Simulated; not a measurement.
Base system: CaF₂ in the fluorite structure (space group Fm-3m, No. 225).

```
CaF2
1.0
    0.00000     2.75548     2.75548
    2.75548     0.00000     2.75548
    2.75548     2.75548     0.00000
Ca F
1 2
Direct
  0.00000   0.00000   0.00000
  0.25000   0.25000   0.25000
  0.75000   0.75000   0.75000
```

Cartesian axes are those of the cell as printed.

Level of theory: PBE/PAW, no spin-orbit coupling.

Free-standing slabs (3 atom(s) a layer) normal to [111] with 15 Å of vacuum; in-plane cell held at bulk.

One change was made to it. Results:

```tsv
quantity	base	after
band gap	7.14 eV	6.68 eV
gap character	–	indirect, M → Γ
smallest direct gap	7.39 eV	6.89 eV
```

Name the change that was made.
A. 2 layers
B. 5 layers
C. 3 layers
D. 1 layer

B, 5 layers. For comparison, the band gap in the other runs: 2 layers gives 6.53 eV; 3 layers gives 6.61 eV; 1 layer gives 6.18 eV.

Stability against distortions was not tested. Labels are those of the standard path for the cell's own space group.
